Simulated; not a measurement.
# Zr: strain tensor (xx, yy, zz, yz, xz, xy) = (+0.56, +0.54, −1.52, +0.29, +0.16, −0.99) %

Consider Zr in the hcp (Mg type) structure (space group P6_3/mmc, No. 194; a = 3.231 Å, c = 5.173 Å). Axes: x lies along a and z along c of the hexagonal cell.

The change: the symmetric strain tensor [0.0056 -0.0099 0.0016; -0.0099 0.0054 0.0029; 0.0016 0.0029 -0.0152]; the atoms relax in the strained cell.

Calculations: PBE, no SOC. Settings: 17×17×9 k-points, 0.05 eV Fermi–Dirac smearing.

```json
[
 {"quantity": "volume per atom", "base": "23.39 Å³", "changed": "23.28 Å³", "shift": "-0.104 Å³"},
 {"quantity": "shortest interatomic distance", "base": "3.189 Å", "changed": "3.154 Å", "shift": "-0.035 Å"},
 {"quantity": "energy relative to the base (free energy F)", "base": "0 meV/atom", "changed": "+3.2 meV/atom", "shift": "+3.2 meV/atom"},
 {"quantity": "band gap", "base": "zero", "changed": "zero", "shift": "–"},
 {"quantity": "stress (xx, yy, zz, yz, xz, xy; compression positive) (rough)", "base": "–", "changed": "(-0.1, -0.1, 1.8, -0.2, -0.1, 0.7) GPa", "shift": "–"}
]
```

Without a gap, meshes like the base's 17×17×9 leave anisotropic stresses uncertain by several tenths of a GPa, and small strain energies with them. Stability against distortions was not tested. The final runs are not spin-polarised.
